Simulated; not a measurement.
For SnSe (Cmcm, No. 63, 4 atoms in the cell; start COD 9008296; cell measured at 825 K), LDA (plane waves, PAW) gives:

bulk modulus: 45.7 GPa
cohesive energy: 4.17 eV/atom
band gap: 0.00 eV

Task: What does r²SCAN (PAW) give for the same quantities?

Result: 
- bulk modulus: 26.7 GPa (drops by 42 %)
- cohesive energy: 3.32 eV/atom (drops by 0.85 eV/atom)
- band gap: 0.42 eV (rises by 0.42 eV)

Changes are worked out from the printed values.

Unless a cell is named, each level is at its own relaxed cell (LDA 24.78, r²SCAN 27.35 Å³/atom).

Levels without +SOC leave out spin–orbit coupling, which shifts energies and cells of such heavy elements.

Spin–orbit coupling is included only where a level's name says +SOC; with heavier elements it mostly lowers gaps and can invert bands. A gap of zero means that the bands touch or overlap. Density-functional gaps are differences of (generalised) Kohn–Sham levels.

Caveats: the bulk modulus is −V dP/dV from two relaxed cells at ±2 % in volume (LDA, r²SCAN); the relaxation could not lower the start's symmetry, so the cell can be a saddle point above a distorted one (LDA, r²SCAN). The program's density-functional and Hartree–Fock values are scalar-relativistic unless marked +SOC, with PAW data made under PBE.
